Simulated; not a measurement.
# By hand: formation energy of MgCl (I4/mmm) from the elements

Consider the formation energy of MgCl (I4/mmm) from the elements. Reaction: Mg (hcp) + 1/2 Cl2 (gas) → MgCl (I4/mmm). A negative value means that the right-hand side lies lower. The value is per atom of the solid.

MgCl (I4/mmm), 4 atoms in the cell; this is a structure built by hand that this text hasn't matched to a measured one. Conventional cell: a = 4.0350 Å, b = 4.0350 Å, c = 11.9721 Å, α = 90.00°, β = 90.00°, γ = 90.00°.

Method: PAW, neutral cells at 0 K with nuclei at rest, on structures from PBE. The program runs with its default PAW set. Other levels take these structures. The lattices are those relaxed with PBE, so at other levels the solids can be strained, which adds to the spread. A dispersion term (D3(BJ), or D4 for r2SCAN) was computed beside these levels and is taken off wherever the name lacks it.

Total energies of the cells in eV, at zero smearing width. They compare only within one column; the weights balance every element.

```tsv
cell	atoms	weight	PBE	PBE+D3(BJ)
MgCl (I4/mmm)	4	+1	-6010.94002	-6011.82613
Mg (hcp)	2	−1	-3847.60604	-3848.17274
Cl2 (gas)	2	−1	-2158.88836	-2158.91685
```

PBE: (-6010.94002) − (-3847.60604) − (-2158.88836) = -4.446 eV; dividing by 4 atoms gives -1.11 eV/atom.

PBE+D3(BJ): (-6011.82613) − (-3848.17274) − (-2158.91685) = -4.737 eV; dividing by 4 atoms gives -1.18 eV/atom.

What follows from the PBE value: A formula unit of MgCl has 2 atoms, so it forms with -1.1114 × 2 = -2.223 eV, or -214.5 kJ/mol at 96.485 kJ/mol per eV.
